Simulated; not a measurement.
Input:

```yaml
crystal:
  lattice:
    - [4.49975, 0.00000, 0.00000]
    - [0.00000, 4.49975, 0.00000]
    - [0.00000, 0.00000, 3.15633]
  atoms:
    - { symbol: Ir, position: [0.00000, 0.00000, 0.00000] }
    - { symbol: Ir, position: [0.50000, 0.50000, 0.50000] }
    - { symbol: O, position: [0.30829, 0.30829, 0.00000] }
    - { symbol: O, position: [0.80829, 0.19171, 0.50000] }
    - { symbol: O, position: [0.19171, 0.80829, 0.50000] }
    - { symbol: O, position: [0.69171, 0.69171, 0.00000] }
```

No spin polarisation.

Method: plane-wave PAW DFT at the r2SCAN level (unnamed code 500 eV), spin-orbit coupling left out, earlier PAW set. Settings: 11×11×15 k-points, 0.05 eV Fermi–Dirac smearing.

**Question.** Predict the band gap and pressure.

**Answer.** The band gap is zero. The pressure (mean of the normal stresses, compression positive) is -0.9 GPa.

The cells carry an imposed strain or load. Stability against distortions was not tested. No Hubbard U is applied, and correlation can decide whether such a compound is a metal. All final runs are without spin polarisation. The cell was made from IrO2 in the rutile structure (space group P4_2/mnm, No. 136) by this change: biaxial strain +0.27 %, plane normal [001], relaxed out of plane.
